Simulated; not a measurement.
```
CELL_PARAMETERS angstrom
     11.67121     0.00267     0.00043
      0.00267    11.67638     0.00063
      0.00043     0.00063    11.67608
ATOMIC_POSITIONS crystal
  In 0.49787 0.00684 0.00047
  Al 0.75012 0.25022 0.00028
  Al 0.75221 0.00240 0.25062
  Al 0.00201 0.00221 0.99984
  Al 0.24989 0.25025 0.99986
  Al 0.49767 0.49361 0.99953
  In 0.75432 0.74976 0.00110
  Al 0.24852 0.00478 0.24735
  Al 0.49766 0.25172 0.24967
  Al 0.75019 0.49798 0.25162
  Al 0.50006 0.00447 0.50019
  In 0.74790 0.25199 0.50034
  Al 0.75240 0.00246 0.75031
  In 0.00177 0.49821 0.00032
  Al 0.24581 0.74965 0.00007
  Al 0.00235 0.25070 0.24781
  Al 0.24930 0.49523 0.25017
  In 0.50032 0.74846 0.25211
  In 0.00020 0.99983 0.50082
  Al 0.25194 0.25210 0.49969
  Al 0.49994 0.49549 0.49992
  Al 0.75203 0.74806 0.49971
  Al 0.24739 0.00428 0.75159
  Al 0.49831 0.25205 0.74999
  Al 0.74975 0.49684 0.74723
  Al 0.00033 0.74996 0.25012
  Al 0.00020 0.49968 0.50027
  In 0.24787 0.74808 0.50043
  Al 0.00207 0.24993 0.75202
  Al 0.25025 0.49602 0.75033
  In 0.49946 0.74710 0.74784
  Al 0.00005 0.74972 0.75000
  As 0.63068 0.13260 0.13271
  As 0.86980 0.36909 0.13111
  As 0.87663 0.12766 0.36391
  As 0.12571 0.12804 0.12263
  As 0.37277 0.37212 0.12419
  As 0.62553 0.61090 0.12298
  As 0.88268 0.88211 0.13155
  As 0.37483 0.12636 0.37383
  As 0.61722 0.38063 0.36865
  As 0.87613 0.62465 0.37402
  As 0.61903 0.12092 0.63271
  As 0.88249 0.37865 0.63097
  As 0.87623 0.12628 0.87549
  As 0.13047 0.62949 0.13264
  As 0.36277 0.87587 0.12415
  As 0.12397 0.37393 0.37539
  As 0.37415 0.60941 0.37702
  As 0.63228 0.88245 0.38223
  As 0.13028 0.13267 0.62960
  As 0.37641 0.37547 0.62449
  As 0.63059 0.61576 0.61574
  As 0.86941 0.86869 0.63139
  As 0.36753 0.13431 0.86889
  As 0.62513 0.37366 0.87387
  As 0.87530 0.62282 0.86195
  As 0.12590 0.87593 0.36210
  As 0.11914 0.61794 0.63260
  As 0.37278 0.88887 0.62447
  As 0.13188 0.36754 0.87049
  As 0.36759 0.61759 0.88199
  As 0.63073 0.88220 0.87063
  As 0.12381 0.87531 0.87396
```

The mixing enthalpy is taken against the end members in the zinc blende type, relaxed in the same cell and mesh.

The numbers are results of PBE (plane waves to 420 eV, PAW), not measurements. Spin–orbit coupling is left out; PBE gaps are too small against experiment. Its k-point mesh 2×2×2 shifted by 0.5, 0.5, 0.5, Fermi–Dirac width 0.01 eV.

Task: Give the composition and order of this alloy cell, and its volume, bond lengths, mixing enthalpy and gap.

Result: A 64-atom cell of (Al,In)As started in the zinc blende structure, site fractions Al 0.750, In 0.250, short-range order -0.06 among the nearest mixed sites of the first mixed sublattice (0 is random, a negative value favours unlike neighbours), space group P1 at the end.
- volume per atom = 24.86 Å³
- Al–As bonds (within 1.22 times the sum of covalent radii) = 2.494 Å on average, from 2.442 to 2.529 (96)
- As–In bonds (within 1.22 times the sum of covalent radii) = 2.635 Å on average, from 2.606 to 2.670 (32)
- mixing enthalpy per site of the mixed sublattice = 27 meV
- departure of the mean lattice parameter from Vegard's line = under 0.15 %, inside the noise of the relaxations
- PBE gap over the mesh and listed points off it = 1.05 eV
